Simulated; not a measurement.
Method: PBE with D3(BJ) dispersion (plane waves to 420 eV, PAW).

Host crystal: alpha quartz, with a band gap (PBE, scalar-relativistic without spin-orbit coupling).

Electrostatic potential energy of an electron, averaged over planes parallel to the surface, in eV from the highest filled level, for CH4 on the (0001) surface of alpha quartz (every outer O closed by H; a constructed slab, bottom: O), one in a cell of 22 Å², started at the site 'top O':

| z (Å) | V (eV) |
|---|---|
| 6.21 | 7.91 |
| 6.50 | 7.91 |
| 6.78 | 7.91 |
| 7.06 | 7.91 |
| 7.34 | 7.91 |
| 7.62 | 7.91 |
| 7.91 | 7.91 |
| 8.19 | 7.90 |
| 8.47 | 7.90 |
| 8.75 | 7.88 |
| 9.04 | 7.84 |
| 9.32 | 7.74 |
| 9.60 | 7.45 |
| 9.88 | 6.66 |
| 10.17 | 3.79 |
| 10.45 | -0.86 |
| 10.73 | -2.86 |
| 11.01 | -1.66 |
| 11.30 | -0.36 |
| 11.58 | -0.51 |
| 11.86 | -0.96 |
| 12.14 | -0.23 |
| 12.43 | 0.18 |
| 12.71 | 0.09 |
| 12.99 | -0.65 |
| 13.27 | -0.73 |
| 13.56 | -0.07 |
| 13.84 | -0.34 |
| 14.12 | -0.89 |
| 14.40 | -1.01 |
| 14.69 | -0.63 |
| 14.97 | -0.12 |
| 15.25 | 0.14 |
| 15.53 | -0.32 |
| 15.81 | -0.70 |
| 16.10 | -0.95 |
| 16.38 | -0.87 |
| 16.66 | -0.49 |
| 16.94 | -0.42 |
| 17.23 | -1.06 |
| 17.51 | -0.61 |
| 17.79 | 0.19 |
| 18.07 | 0.18 |
| 18.36 | -0.59 |
| 18.64 | -1.15 |
| 18.92 | -0.37 |
| 19.20 | -0.82 |
| 19.49 | -2.25 |
| 19.77 | -2.71 |
| 20.05 | 0.64 |
| 20.33 | 5.11 |
| 20.62 | 7.02 |
| 20.90 | 7.56 |
| 21.18 | 7.72 |
| 21.46 | 7.66 |
| 21.75 | 7.36 |
| 22.03 | 6.34 |
| 22.31 | 5.23 |
| 22.59 | 3.06 |
| 22.87 | 2.01 |
| 23.16 | 4.12 |
| 23.44 | 6.25 |
| 23.72 | 6.70 |
| 24.00 | 6.74 |
| 24.29 | 7.45 |
| 24.57 | 7.73 |
| 24.85 | 7.83 |
| 25.13 | 7.87 |
| 25.42 | 7.88 |
| 25.70 | 7.89 |
| 25.98 | 7.89 |
| 26.26 | 7.89 |
| 26.55 | 7.89 |
| 26.83 | 7.89 |
| 27.11 | 7.89 |
| 27.39 | 7.89 |
| 27.68 | 7.89 |
| 27.96 | 7.89 |
| 28.24 | 7.89 |

Slab: 26 atoms, 9.4 Å thick at the start with caps and adatoms under the adsorbate (thin: gaps and levels are the slab's own); k 5x5x1, smearing 0.01 eV, dipole-corrected; 10 atoms held, the rest relaxed; no symmetry held; no spin, no spin-orbit, no U. At the end no host atom lies within bonding distance. In D3-corrected PBE this state lies 0.05 eV over the lowest of the starts that converged ('top H #2').

The vacuum level lies 7.89 eV above the highest filled level over the top face and 7.91 eV above it under the bottom face.
